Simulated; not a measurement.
SnO2 under load (space group P4_2/mnm), PBE, rigid bands run with an electronic-structure code. Condition of this run: hydrostatic pressure of -6 GPa (compression positive) (the target of the relaxation). Band gap 0.68 eV, N_c = 1.74e18 cm⁻³ and N_v = 5.07e19 cm⁻³ at 300 K, conductivity masses along y (a = (4.84, 0.00, 0.00) Å; b = (0.00, 4.84, 0.00) Å; c = (0.00, 0.00, 3.23) Å) of 0.184 mₑ (electrons) and 1.48 mₑ (holes). Take k_BT = 0.02585 eV.

Task: What built-in voltage has an abrupt junction with N_A = 1e16 and N_D = 1e17 cm⁻³, all dopants ionised?

Result: V_bi = E_g/e − (k_BT/e) ln(N_c N_v/(N_A N_D)) = 0.68 − 0.02585 × 11.39 = 0.39 V, for the computed gap.

Task: What thermal injection velocity √(2k_BT/πm) limits a ballistic channel along the direction named?

Result: 1.25e7 cm/s for electrons and 4.42e6 cm/s for holes, a ratio of √(m_h/m_e) = 2.84, for dilute carriers.

Task: Find the intrinsic carrier density and the intrinsic Fermi level.

Result: n_i = √(N_c N_v) exp(−E_g/2k_BT) = 9.39e18 × exp(−13.15) = 1.8e13 cm⁻³. The level lies (k_BT/2) ln(N_v/N_c) = 44 meV from mid-gap (positive towards the conduction band). Each 0.1 eV added to the gap lowers n_i by a factor of 6.9.

Rigid bands with the computed gap; masses take one relaxation time for all states. PBE puts the gap of SnO2 far too low, so the real material has a far smaller n_i and a larger V_bi. Spin-orbit coupling is left out; where it splits the top of the valence band, N_v and the p-type Seebeck coefficient come out somewhat high without it. Geometry: cell and atoms relaxed with PBEsol.
